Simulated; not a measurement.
# TiAl (1 0 0) on alpha cristobalite (1 0 0) (film strained to the substrate, started from cuts of the bulks and a machine-learned relaxation; slabs Si12O22 and Ti12Al9, which can lie off the formulas)

A periodic stack without vacuum, TiAl (1 0 0) on alpha cristobalite (1 0 0) (film strained to the substrate, started from cuts of the bulks and a machine-learned relaxation; slabs Si12O22 and Ti12Al9, which can lie off the formulas): substrate slab Si12O22, film Ti12Al9, surface cells [[0, 1], [-1, 0]] and [[-2, 1], [-1, -1]], film strained by +1.4 and +3.2 %, outermost planes OSi/OSi and Ti/Ti as cut, which need not be the usual terminations and can put a slab off its formula.

The start was prepared with a machine-learned potential, and the result is one local minimum, with the in-plane cell held and forces under 0.04 eV/Å; the film can end far from its bulk form.

Computed with PBE (plane waves to 420 eV, PAW). No spin–orbit coupling; the runs are not spin-polarised; PBE gaps are too small against experiment. Its k-point mesh 4×5×1, Fermi–Dirac width 0.05 eV.

interface area: 36.1 Å²
period: 25.44 Å
heights between the nearest atoms of the two slabs at the two interfaces: 1.46 and 2.04 Å
Si–Ti contacts across the interfaces within 1.22 times the sum of covalent radii: 9, mean 2.80 Å
O–Ti contacts across the interfaces within 1.22 times the sum of covalent radii: 4, mean 2.16 Å

```yaml
crystal:
  lattice:
    - [7.09865, 0.00012, -0.04766]
    - [-0.00005, 5.08309, 0.00925]
    - [-2.53784, 1.32364, 25.46480]
  atoms:
    - { symbol: Si, position: [0.71956, 0.75189, 0.14737] }
    - { symbol: Si, position: [0.20283, 0.27071, 0.04066] }
    - { symbol: Si, position: [0.46723, 0.24214, 0.14645] }
    - { symbol: Si, position: [0.91921, 0.72513, 0.04137] }
    - { symbol: O, position: [0.78824, 0.78142, 0.08888] }
    - { symbol: O, position: [0.54741, 0.54115, 0.14850] }
    - { symbol: O, position: [0.37258, 0.18327, 0.08754] }
    - { symbol: O, position: [0.64202, 0.03612, 0.16283] }
    - { symbol: O, position: [0.05615, 0.00212, 0.03486] }
    - { symbol: O, position: [0.89679, 0.66164, 0.18990] }
    - { symbol: O, position: [0.07357, 0.49399, 0.06574] }
    - { symbol: O, position: [0.30706, 0.20680, 0.18722] }
    - { symbol: Si, position: [0.79465, 0.69657, 0.34975] }
    - { symbol: Si, position: [0.25784, 0.14088, 0.24684] }
    - { symbol: Si, position: [0.54317, 0.19548, 0.34684] }
    - { symbol: Si, position: [0.00760, 0.63597, 0.24856] }
    - { symbol: O, position: [0.86088, 0.69407, 0.29120] }
    - { symbol: O, position: [0.62105, 0.49196, 0.35550] }
    - { symbol: O, position: [0.45025, 0.17147, 0.28672] }
    - { symbol: O, position: [0.71944, 0.98955, 0.36030] }
    - { symbol: O, position: [0.18477, 0.83930, 0.25358] }
    - { symbol: O, position: [0.97279, 0.61890, 0.39294] }
    - { symbol: O, position: [0.09175, 0.33852, 0.26071] }
    - { symbol: O, position: [0.37894, 0.13858, 0.38589] }
    - { symbol: Si, position: [0.92376, 0.57829, 0.55914] }
    - { symbol: Si, position: [0.33585, 0.08314, 0.44630] }
    - { symbol: Si, position: [0.59267, 0.09716, 0.54866] }
    - { symbol: Si, position: [0.08651, 0.58214, 0.45109] }
    - { symbol: O, position: [0.94682, 0.63860, 0.49566] }
    - { symbol: O, position: [0.76758, 0.32236, 0.55845] }
    - { symbol: O, position: [0.53310, 0.12029, 0.48481] }
    - { symbol: O, position: [0.76645, 0.83615, 0.56918] }
    - { symbol: O, position: [0.26636, 0.78188, 0.45585] }
    - { symbol: O, position: [0.17157, 0.28274, 0.46073] }
    - { symbol: Ti, position: [0.90917, 0.10943, 0.62670] }
    - { symbol: Ti, position: [0.57017, 0.79009, 0.62960] }
    - { symbol: Ti, position: [0.22343, 0.45584, 0.62829] }
    - { symbol: Al, position: [0.92442, 0.58976, 0.68302] }
    - { symbol: Al, position: [0.59067, 0.26316, 0.68030] }
    - { symbol: Al, position: [0.25592, 0.92899, 0.67939] }
    - { symbol: Ti, position: [0.94371, 0.07839, 0.73687] }
    - { symbol: Ti, position: [0.60955, 0.74860, 0.73685] }
    - { symbol: Ti, position: [0.27617, 0.41321, 0.73546] }
    - { symbol: Al, position: [0.96429, 0.56404, 0.79059] }
    - { symbol: Al, position: [0.63169, 0.23246, 0.79005] }
    - { symbol: Al, position: [0.29635, 0.89777, 0.79002] }
    - { symbol: Ti, position: [0.98407, 0.05058, 0.84377] }
    - { symbol: Ti, position: [0.65143, 0.71868, 0.84380] }
    - { symbol: Ti, position: [0.31758, 0.38165, 0.84350] }
    - { symbol: Al, position: [0.00685, 0.53521, 0.90070] }
    - { symbol: Al, position: [0.67476, 0.20707, 0.90148] }
    - { symbol: Al, position: [0.33910, 0.86219, 0.90146] }
    - { symbol: Ti, position: [0.02703, 0.02198, 0.95464] }
    - { symbol: Ti, position: [0.70113, 0.69404, 0.94964] }
    - { symbol: Ti, position: [0.34967, 0.35018, 0.94910] }
```
